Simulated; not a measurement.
```yaml
crystal:
  lattice:
    - [3.85937, 0.00000, 0.00000]
    - [-1.92969, 3.34231, 0.00000]
    - [0.00000, 0.00000, 76.05942]
  atoms:
    - { symbol: Si, position: [0.00000, 0.00000, 0.99997] }
    - { symbol: Si, position: [0.00000, 0.00000, 0.03133] }
    - { symbol: Si, position: [0.66667, 0.33333, 0.04178] }
    - { symbol: Si, position: [0.66667, 0.33333, 0.07288] }
    - { symbol: Si, position: [0.33333, 0.66667, 0.08329] }
    - { symbol: Si, position: [0.33333, 0.66667, 0.11440] }
    - { symbol: Si, position: [0.00000, 0.00000, 0.12485] }
    - { symbol: Si, position: [0.00000, 0.00000, 0.15619] }
    - { symbol: Si, position: [0.33333, 0.66667, 0.16667] }
    - { symbol: Si, position: [0.33333, 0.66667, 0.19801] }
    - { symbol: Si, position: [0.00000, 0.00000, 0.20845] }
    - { symbol: Si, position: [0.00000, 0.00000, 0.23954] }
    - { symbol: Si, position: [0.66667, 0.33333, 0.24998] }
    - { symbol: Si, position: [0.66667, 0.33333, 0.28134] }
    - { symbol: Si, position: [0.00000, 0.00000, 0.29178] }
    - { symbol: Si, position: [0.00000, 0.00000, 0.32286] }
    - { symbol: Si, position: [0.33333, 0.66667, 0.33330] }
    - { symbol: Si, position: [0.33333, 0.66667, 0.36467] }
    - { symbol: Si, position: [0.00000, 0.00000, 0.37511] }
    - { symbol: Si, position: [0.00000, 0.00000, 0.40622] }
    - { symbol: Si, position: [0.66667, 0.33333, 0.41662] }
    - { symbol: Si, position: [0.66667, 0.33333, 0.44773] }
    - { symbol: Si, position: [0.33333, 0.66667, 0.45818] }
    - { symbol: Si, position: [0.33333, 0.66667, 0.48952] }
    - { symbol: Si, position: [0.66667, 0.33333, 0.50001] }
    - { symbol: Si, position: [0.66667, 0.33333, 0.53134] }
    - { symbol: Si, position: [0.33333, 0.66667, 0.54179] }
    - { symbol: Si, position: [0.33333, 0.66667, 0.57287] }
    - { symbol: Si, position: [0.00000, 0.00000, 0.58332] }
    - { symbol: Si, position: [0.00000, 0.00000, 0.61468] }
    - { symbol: Si, position: [0.33333, 0.66667, 0.62512] }
    - { symbol: Si, position: [0.33333, 0.66667, 0.65620] }
    - { symbol: Si, position: [0.66667, 0.33333, 0.66663] }
    - { symbol: Si, position: [0.66667, 0.33333, 0.69800] }
    - { symbol: Si, position: [0.33333, 0.66667, 0.70844] }
    - { symbol: Si, position: [0.33333, 0.66667, 0.73955] }
    - { symbol: Si, position: [0.00000, 0.00000, 0.74995] }
    - { symbol: Si, position: [0.00000, 0.00000, 0.78106] }
    - { symbol: Si, position: [0.66667, 0.33333, 0.79152] }
    - { symbol: Si, position: [0.66667, 0.33333, 0.82285] }
    - { symbol: Si, position: [0.00000, 0.00000, 0.83334] }
    - { symbol: Si, position: [0.00000, 0.00000, 0.86468] }
    - { symbol: Si, position: [0.66667, 0.33333, 0.87512] }
    - { symbol: Si, position: [0.66667, 0.33333, 0.90621] }
    - { symbol: Si, position: [0.33333, 0.66667, 0.91665] }
    - { symbol: Si, position: [0.33333, 0.66667, 0.94801] }
    - { symbol: Si, position: [0.66667, 0.33333, 0.95845] }
    - { symbol: Si, position: [0.66667, 0.33333, 0.98953] }
```

The numbers are results of PBE (plane waves to 420 eV, PAW), not measurements. Spin–orbit coupling is left out; PBE gaps are too small against experiment. Its k-point mesh 9×9×1, Fermi–Dirac width 0.01 eV.

Q: Which polytype is this, and how does it compare with the cubic form?

A: Si 24R (hcchhchc), stacking ACBABACABACBCBABCBACACBC, hexagonality 50 %, space group R3m (a stacking that need not occur in nature); +4.0 meV/atom against 3C, layer spacing over a = 0.8212 (ideal 0.8165).
